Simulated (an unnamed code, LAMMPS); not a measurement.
Crystalline Si sphere of radius 0.8 nm in amorphous Si, 1000 atoms. Cell 27.35 × 27.35 × 27.35 Å, Si1000, 1000 atoms. Prepared with modified Tersoff potential of Kumagai et al. (Si.tersoff.mod) run with LAMMPS: the sphere held while the rest melts and cools at 10 K/ps, then all annealed 20 ps at 900 K and minimised. 

Basis: localised support functions (accuracy medium) on a full density matrix. k-points: zone centre alone; occupations: Fermi-Dirac, 0.030 eV; spin polarisation not allowed. No spin-orbit coupling.

Geometry partly relaxed: the largest remaining force component is 0.402 eV/Å.

Question: What energy, gap and bonding does PBE, support functions at accuracy medium on the grid of 420 eV (unnamed code) give?

Answer: 
* **energy over the perfect crystal(s), per atom**: 0.181 eV/atom
* **electronic character of the cell**: no gap resolved at this smearing
* **coordination (neighbours within 2.815 Å)**: 1.2 % 3-fold, 92.2 % 4-fold, 6.6 % 5-fold
* **Si-Si bonds, mean ± spread**: 2.391 ± 0.065 Å
* **bond angles, mean ± spread**: 108.7° ± 12.6°
* **pressure**: -0.31 GPa
